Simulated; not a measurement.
## What 7 layers does to HfN

Consider HfN in the rock salt structure (space group Fm-3m, No. 225; a = 4.548 Å). Axes: x, y, z lie along the cube axes.

It is then changed as follows: a free-standing slab of 7 layers (14 atoms, 2 a layer) is cut normal to the z axis, with 15 Å of vacuum and the in-plane cell held at bulk.

Level of theory: PBE/PAW, no spin-orbit coupling, earlier PAW set. Γ-centred 14×14×1 mesh, Fermi–Dirac width 0.05 eV, for the changed cell.

The layer's space group (with vacuum) amounts to P4/mmm (No. 123) and the band gap stays zero. The excess energy per area of both faces (slab less bulk energy over the cell's area: twice a surface energy) amounts to 2.9 J/m² (uncertain by up to 0.2 J/m²) and the change of the spacing d12 from its bulk value of 2.274 Å amounts to -0.8 %. The change of the spacing d23 from its bulk value of 2.274 Å comes out as -0.1 %.

The excess energy carries the mismatch between the slab's and the bulk's meshes. Stability against distortions was not tested. The final runs are not spin-polarised. An odd electron count without spin: HfN.
